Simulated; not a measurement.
Pb: stress against strain

Pb (fcc, Fm-3m, 32.006 Å³/atom at rest) under an equal strain ε in the (001) plane with the normal axis free, as in a coherent film. PBE in a plane-wave DFT program (PAW, default set), 420 eV, 23×23×23 Γ-centred mesh, Fermi-Dirac smearing 0.10 eV; ions are relaxed within the symmetry of each cell. Stress is positive for a compressed cell.

Here s stands for strain and y for stress xx.

```csv
strain (%),stress xx (GPa)
-3.00,?
-1.50,0.47
-1.00,0.31
-0.50,0.15
0.00,0.00
0.50,-0.14
1.00,-0.27
1.50,-0.40
```

Task: Fit y against s with a straight line, and predict the withheld value at s = -3.00.

Result: Means: s 0, y 0.017. About the means, the sum of products is -2.0300 and the sum of squares of s is 7.0000; the slope is their ratio. Least squares gives y = 0.017 - 0.2900·s. Residuals (row less fit): 0.018, 0.003, -0.012, -0.017, -0.012, 0.003, 0.018; standard error 0.016 (degrees of freedom: 5). The slope gives the biaxial elastic modulus of this plane = 29 ± 0.6 GPa. At the withheld row, y = 0.017 - 0.2900 × (-3.0) = 0.887 GPa. The calculation gives 1.06 GPa, 0.173 GPa above the prediction (11.8 % of the range of y in the table). The row lies outside the fitted rows, so this is an extrapolation. From the scatter of the fitted rows alone, a prediction at this place has a standard error of 0.025 GPa, so the miss is 6.9 times that.

One order more, fitted to all 13 runs of the series, follows each within 0.02, so the miss is the next term of a smooth law. In a metal these values are sensitive to mesh and smearing; energies are taken to zero smearing, stresses follow the free energy. Rows are the converged runs of the series near zero and its far end; series whose fitted rows scatter by over a few per cent of the range, as at a crossing or softening among them, aren't shown in this form. Most that stay on the fit to the last digits aren't either.
